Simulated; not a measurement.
HfN: tensor shear ε_xy = +2.00 %

The reference is HfN in the rock salt structure (space group Fm-3m, No. 225; a = 4.5482 Å; relaxed with 0.1 eV smearing). Axes: x, y, z lie along the cube axes.

The change: tensor shear ε_xy = +2.00 % (engineering shear γ = 0.0400); the atoms relax in the strained cell.

All numbers come from Kohn–Sham DFT with the PBE functional, run with PAW and 420 eV plane waves, spin-orbit coupling left out. Settings: 22×22×22 k-points, 0.1 eV Fermi–Dirac smearing.

```csv
quantity,base,changed,shift
space group,Fm-3m (No. 225),Immm (No. 71),–
shortest interatomic distance,227.4 pm,227.4 pm,0.0 pm
energy relative to the base (free energy F),0 meV/atom,+6.9 meV/atom,+6.9 meV/atom
"pressure (mean of the normal stresses, compression positive)",0.0 GPa,0.1 GPa,+0.1 GPa
band gap,zero,zero,–
"stress (xx, yy, zz, yz, xz, xy; compression positive)",–,"(0.3, 0.3, -0.1, 0.0, 0.0, -4.7) GPa",–
```

Final structure:

```
HfN
1.0
    0.04548     2.27408     2.27408
    2.27408     0.04548     2.27408
    2.31957     2.31957     0.00000
Hf N
1 1
Direct
  0.00000   0.00000   0.00000
  0.50000   0.50000   0.50000
```

Cost of the whole job for the changed cell (relaxation, final SCF and bands): about 70 core-seconds (a rough figure).

Stability against distortions was not tested. The final runs are not spin-polarised. An odd electron count without spin: HfN.
